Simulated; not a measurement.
Faces of hexagonal La2O3 in 1x1 cells, as slabs relaxed from ideal cuts; for each face the lowest of the symmetric, stoichiometric cuts and spin starts that were computed. The slabs keep the symmetry of their cuts, except (11-21), which lost its inversion symmetry on relaxing, so that its relaxed γ is a mean over two unlike sides; real faces may buckle, or reconstruct in larger cells. No spin-orbit coupling, no Hubbard U.

The numbers are results of PBE (plane waves to 420 eV, PAW), not measurements.

```json
[
 {"face": "(0001)", "cell area (Å²)": "13.45", "outermost plane spacing of the ideal cut (Å)": "0.66", "γ unrelaxed (J/m²)": "0.64", "γ relaxed (J/m²)": "0.64", "ionisation potential, top face (eV)": "–"},
 {"face": "(10-10)", "cell area (Å²)": "24.38", "outermost plane spacing of the ideal cut (Å)": "1.14", "γ unrelaxed (J/m²)": "2.51", "γ relaxed (J/m²)": "1.30", "ionisation potential, top face (eV)": "4.57"},
 {"face": "(11-20) (like top atoms buckled by 0.5 Å)", "cell area (Å²)": "42.23", "outermost plane spacing of the ideal cut (Å)": "1.97", "γ unrelaxed (J/m²)": "1.33", "γ relaxed (J/m²)": "?", "ionisation potential, top face (eV)": "?"},
 {"face": "(11-21) (4 La–O bonds formed; 4 La–O bonds broke)", "cell area (Å²)": "44.32", "outermost plane spacing of the ideal cut (Å)": "0.20", "γ unrelaxed (J/m²)": "2.09", "γ relaxed (J/m²)": "0.92", "ionisation potential, top face (eV)": "4.33"}
]
```

Task: Some entries are withheld; supply them.

Result: 
- (11-20) (like top atoms buckled by 0.5 Å), γ relaxed (J/m²): 0.95
- (11-20) (like top atoms buckled by 0.5 Å), ionisation potential, top face (eV): 4.29
